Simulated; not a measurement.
The reference is Rb in the bcc (W type) structure (space group Im-3m, No. 229; relaxed with 0.1 eV smearing).

```xyz
1
Lattice="-2.8376 2.8376 2.8376 2.8376 -2.8376 2.8376 2.8376 2.8376 -2.8376" Properties=species:S:1:pos:R:3 pbc="T T T"
Rb     0.0000     0.0000     0.0000
```

Cartesian axes are those of the cell as printed.

Computed with DFT with PBE, PAW potentials and a 420 eV plane-wave cutoff, no spin-orbit coupling.

Before the change:

| Quantity | Value |
|---|---|
| Pressure | 0.0 GPa |

It is then changed as follows: a pure shear with ε_xy = ε_yx = 0.0200; the atoms relax in the strained cell.

**Question.** How does this affect the energy relative to the base?

**Answer.** The energy goes up by 0.9 meV/atom.

**Question.** What does the calculation give for the pressure after the change?

**Answer.** The pressure (mean of the normal stresses, compression positive) stays 0.0 GPa.

Stability against distortions was not tested. The final runs are not spin-polarised.
